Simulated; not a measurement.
Step 5 of the relaxation of O interstitial in beta Si3N4, charge −1: positions (Å) and forces (eV/Å). All values below come from PBE, PAW (plane waves to 420 eV). 2×2×2 shifted k-points, spin-polarised from a moment of 1 μB. The relaxation began from the geometry relaxed at the charge before, with small random moves. Other starts of this defect can end lower.

```
85
Lattice="7.6637 0.0000 0.0000 0.0000 13.2739 0.0000 0.0000 0.0000 8.7798" Properties=species:S:1:pos:R:3:forces:R:3 pbc="T T T"
Si     0.2215     2.7042     0.7273   -0.0077    0.0249   -0.0032
Si     1.3874     5.5057     0.7283   -0.0072   -0.0018    0.0090
Si     1.5876     8.1862     2.2045    0.0232   -0.0078   -0.0192
Si     2.0096    11.8269     0.6390    0.1974   -0.0739    0.0769
Si     2.4679     1.1806     2.1824    0.0196    0.0114   -0.0023
Si     3.6227     3.9683     2.1978   -0.0030    0.0024   -0.0011
Si     4.0139     9.3978     0.7462    0.0137   -0.0194   -0.0071
Si     5.1143    12.0885     0.7649    0.0178    0.0452    0.0001
Si     5.4423     1.5392     2.1990   -0.0153   -0.0054   -0.0067
Si     6.0639     5.1289     0.7366    0.0073    0.0252   -0.0034
Si     6.2460     7.8075     2.2088    0.0033    0.0139   -0.0108
Si     7.3667    10.5636     2.2247    0.0094   -0.0329    0.0001
N      0.0034     4.4385     0.7319   -0.0044   -0.0155   -0.0013
N     -0.0219     8.8401     2.2449   -0.0301    0.0161    0.0009
N      1.0371     2.2016     2.1919    0.0081   -0.0029    0.0100
N      1.3058    11.2894     2.1787   -0.0361    0.0292   -0.0195
N      1.4127     6.4398     2.2034    0.0087    0.0019   -0.0027
N      2.5238     0.2508     0.7301   -0.0078   -0.0152    0.0338
N      2.4370     8.6146     0.7512    0.0039    0.0215   -0.0155
N      2.8061     4.4721     0.7329    0.0049    0.0050    0.0025
N      3.8464     2.2468     2.2037   -0.0016   -0.0072    0.0055
N      3.7007    11.1054     0.7583   -0.0251    0.0162   -0.0109
N      4.8199     8.8103     2.2075   -0.0145   -0.0124    0.0047
N      5.2192     4.6764     2.2022   -0.0058   -0.0140    0.0005
N      5.2459    13.0846     2.2164   -0.0017    0.0024   -0.0125
N      6.2397     6.8616     0.7396   -0.0017   -0.0162    0.0097
N      6.2830     2.0028     0.7350    0.0048   -0.0060    0.0180
N      6.4002    10.8995     0.8198    0.0663   -0.0566   -0.0291
Si     0.2206     2.7000     3.6566   -0.0048    0.0224   -0.0135
Si     1.3859     5.4870     3.6620   -0.0081    0.0172   -0.0045
Si     1.5990     8.1812     5.1288    0.0009    0.0009   -0.0035
Si     2.2072    11.7384     3.5910    0.0203   -0.0102    0.0027
Si     2.4412     1.1544     5.1141    0.0077    0.0053   -0.0198
Si     3.6141     3.9548     5.1304   -0.0030    0.0156   -0.0031
Si     4.0341     9.3368     3.6644    0.0013   -0.0018   -0.0077
Si     5.2082    12.1204     3.6740   -0.0190   -0.0065    0.0185
Si     5.4366     1.5475     5.1266   -0.0006    0.0054    0.0138
Si     6.0611     5.1145     3.6703    0.0080    0.0096    0.0017
Si     6.2762     7.8129     5.1368    0.0005    0.0046    0.0054
Si     7.4646    10.5986     5.1554    0.0064   -0.0240    0.0196
N      0.0011     4.4289     3.6638   -0.0049   -0.0168    0.0027
N     -0.0002     8.8627     5.1495   -0.0076    0.0185   -0.0052
N      1.0326     2.1979     5.1223    0.0066   -0.0078   -0.0020
N      1.4058    11.2907     5.0683    0.0005    0.0048    0.0162
N      1.4071     6.4409     5.1232    0.0113   -0.0052    0.0118
N      2.4127     0.2140     3.6395   -0.0016   -0.0048    0.0040
N      2.4365     8.6276     3.6681   -0.0001    0.0092    0.0124
N      2.8070     4.4667     3.6643    0.0003   -0.0067    0.0063
N      3.8264     2.2241     5.1232    0.0038   -0.0093   -0.0016
N      3.8184    11.0687     3.6401    0.0000    0.0079   -0.0004
N      4.8524     8.8146     5.1216    0.0035   -0.0071   -0.0007
N      5.2152     4.6634     5.1362   -0.0081   -0.0077   -0.0053
N      5.2479    13.0938     5.1293    0.0022   -0.0180   -0.0045
N      6.2407     6.8458     3.6762   -0.0005    0.0038   -0.0025
N      6.2840     2.0019     3.6632    0.0082    0.0011    0.0014
N      6.6057    11.0788     3.7133   -0.0032   -0.0032   -0.0205
Si     0.2176     2.7072     6.5868   -0.0179    0.0111    0.0202
Si     1.3833     5.5035     6.5978   -0.0035    0.0100   -0.0080
Si     1.5668     8.2464     8.0604   -0.0062   -0.0815    0.0244
Si     2.3137    11.7109     6.4927   -0.0031   -0.0173   -0.0233
Si     2.4555     1.1686     8.0427   -0.0340   -0.0221    0.0159
Si     3.6209     3.9565     8.0511   -0.0025    0.0033    0.0034
Si     4.0535     9.3241     6.5895    0.0022   -0.0146    0.0102
Si     5.2688    12.1286     6.5929    0.0002   -0.0011   -0.0047
Si     5.4404     1.5228     8.0581    0.0133   -0.0154    0.0015
Si     6.0602     5.1335     6.5995   -0.0003    0.0121    0.0005
Si     6.2761     7.8656     8.0732    0.0119    0.0268    0.0084
Si     7.4875    10.7811     8.1367   -0.1308   -0.2128   -0.0213
N     -0.0021     4.4394     6.5872    0.0082   -0.0075    0.0031
N     -0.0271     8.9358     8.0925    0.0257    0.0336   -0.0221
N      1.0462     2.2166     8.0428    0.0087   -0.0014   -0.0102
N      1.6403    10.9339     7.8798   -0.0373    0.0429    0.0336
N      1.3982     6.4723     8.0510    0.0138    0.0187   -0.0008
N      2.4123     0.1903     6.5779    0.0204    0.0086    0.0017
N      2.4583     8.6050     6.5801   -0.0107    0.0483    0.0234
N      2.8017     4.4712     6.5919   -0.0021    0.0062   -0.0074
N      3.8423     2.2318     8.0331    0.0063   -0.0034   -0.0162
N      3.9114    11.0574     6.5108   -0.0123    0.0006    0.0025
N      4.8217     8.8322     8.0645   -0.0104   -0.0077   -0.0033
N      5.2156     4.6711     8.0569    0.0003   -0.0065    0.0010
N      5.2298    13.0646     8.0690   -0.0014    0.0049    0.0088
N      6.2476     6.8702     6.6102   -0.0035    0.0007   -0.0106
N      6.2861     1.9896     6.5927   -0.0096   -0.0113   -0.0164
N      6.6875    11.1422     6.6060   -0.0119   -0.0076   -0.0157
O      0.4064    -0.9110    -0.0873   -0.0601    0.2568   -0.0466
```

The cell's energy here lies 0.008 eV above the relaxed end, reached after 9 steps.
